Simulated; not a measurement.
# PBE against r2SCAN: CsCl, pressure 0.3 GPa

The parent structure is CsCl in the CsCl type structure (space group Pm-3m, No. 221; a = 4.205 Å).

(Cell as relaxed with PBE.)

Levels (PAW): PBE (420 eV, spin-orbit coupling left out); r2SCAN (500 eV, without spin-orbit coupling).

Each level relaxes its own structure.

```csv
base,PBE,r2SCAN
volume per atom,37.18 Å³,35.49 Å³
lattice parameter a,4.205 Å,4.140 Å
band gap,5.01 eV,5.91 eV
```

It is then changed as follows: a hydrostatic pressure of 0.3 GPa.

```csv
quantity,PBE,r2SCAN
shift of the gap caused by the change,+0.08 eV,-0.01 eV
"valley order (the lowest conduction-band minima on the path, energy above the VBM, named in the base's zone)",Γ 5.09 eV; M along ⟨110⟩ 5.92 eV,Γ 5.90 eV; M along ⟨110⟩ 6.57 eV
```

PBE's shift of the gap caused by the change lies 0.099 eV above r2SCAN's; both put the lowest valley at Γ and the next at M. The lowest conduction level at Γ is not the same band, though: it is a single level with an isotropic mass in PBE and a twofold degenerate one in r2SCAN, so the two gap shifts follow different states. Neither level is exact; r2SCAN is the comparison here, not a measurement.

Load acts through the strain it causes; cell and atoms are relaxed under it. Whether these cells are dynamically stable was not tested.
